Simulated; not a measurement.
What pressure 10 GPa does to ScAl2

The parent structure is ScAl₂ in the cubic Laves (MgCu2 type) structure (space group Fd-3m, No. 227; a = 7.527 Å; a cell from a computed database, its experimental status unchecked).

Modification: cell and atoms relaxed at a pressure of 10 GPa.

Computed with Kohn–Sham DFT with the PBEsol functional, run with PAW and 420 eV plane waves, no spin-orbit coupling. k-mesh 11×11×11 (Γ-centred); smearing 0.05 eV (Fermi–Dirac).

The volume per atom decreases by 1.536 Å³ to 16.24 Å³ and the density rises by 0.29 g/cm³, from 3.08 g/cm³ to 3.37 g/cm³. The lattice parameter a drops by 0.223 Å, from 7.527 Å to 7.304 Å and the shortest interatomic distance shrinks by 0.079 Å to 2.582 Å. The enthalpy H = E + PV relative to the base's energy amounts to +1.06 eV/atom and the band gap remains zero.

Load acts through the strain it causes; cell and atoms are relaxed under it. Whether these cells are dynamically stable was not tested. Competing high-pressure phases were not computed. All final runs are without spin polarisation.
